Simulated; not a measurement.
NbP (Pm-3m), PBEsol, DFPT electron-phonon coupling, linearised Boltzmann equation. Phonon-limited resistivity 20.4 μΩ·cm at 300 K, current-weighted mean free path 6.1 nm.

Task: What is the classical skin depth at 100 GHz (nonmagnetic, μ₀ = 1.257×10⁻⁶ H/m)?

Result: δ = √(ρ/(π f μ₀)) = 719 nm.

Task: Estimate the resistivity of a 80 nm square wire with diffuse walls from ρ ≈ ρ₀(1 + 3ℓ/4d).

Result: 1 + 0.75 × 6.1/80 = 1.06, so ρ ≈ 21.6 μΩ·cm and a line 1 μm long has 33.7 Ω. The formula is the free-electron limit for d well above ℓ; grain boundaries add to it.

A metal at this level (no band gap). Only scattering by harmonic phonons is included (no impurities, grain boundaries, electron-electron scattering or thermal expansion). Spin-orbit coupling is left out. Halving the electron mesh (28x28x28) moves the resistivity by up to 2 % at 300 K, the mean free path by up to 4 %. Smearing 0.20 eV; phonons on a 5x5x5 q mesh, which this run doesn't test.

Computed structure with no diffraction record at hand here (it may be known, metastable or hypothetical): NbP (Pm-3m).
